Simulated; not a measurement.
**Contacts of WSi2**

Plane-wave PAW runs of the program at PBE, 420 eV, without spin–orbit coupling and spin-polarised for magnetic metals alone: periodic stacks cut from bulk faces, the metal strained to the host (the strain listed is the mean of the two in-plane directions; in 1, 3 and 4 these are strained by 3 to 5% each with opposite signs), one local minimum each, barriers from the potential line-up.

```json
[
 {"metal face": "(1) WSi2 (001)", "host face": "AlN-wz (100)", "atoms; faces of host | metal; metal's strain (%)": "76; AlN/AlN | Si/Si; +0.3"},
 {"metal face": "(2) WSi2 (001)", "host face": "SiC-3C (001)", "atoms; faces of host | metal; metal's strain (%)": "23; C/C | Si/Si; -4.1"},
 {"metal face": "(3) WSi2 (101)", "host face": "C-dia (111)", "atoms; faces of host | metal; metal's strain (%)": "94; C/C | Si/Si; +0.4"},
 {"metal face": "(4) WSi2 (101)", "host face": "SiC-3C (110)", "atoms; faces of host | metal; metal's strain (%)": "60; CSi/CSi | W/W; -0.5"}
]
```

Estimate the barriers.


| metal face | host face | atoms; faces of host | metal; metal's strain (%) | hole barrier (eV) | electron barrier (eV) |
|---|---|---|---|---|---|
| (1) WSi2 (001) | AlN-wz (100) | 76; AlN/AlN | Si/Si; +0.3 | 2.40 | 1.63 |
| (2) WSi2 (001) | SiC-3C (001) | 23; C/C | Si/Si; -4.1 | 0.35 | 1.02 |
| (3) WSi2 (101) | C-dia (111) | 94; C/C | Si/Si; +0.4 | 0.56 | 3.57 |
| (4) WSi2 (101) | SiC-3C (110) | 60; CSi/CSi | W/W; -0.5 | 1.01 | 0.37 |
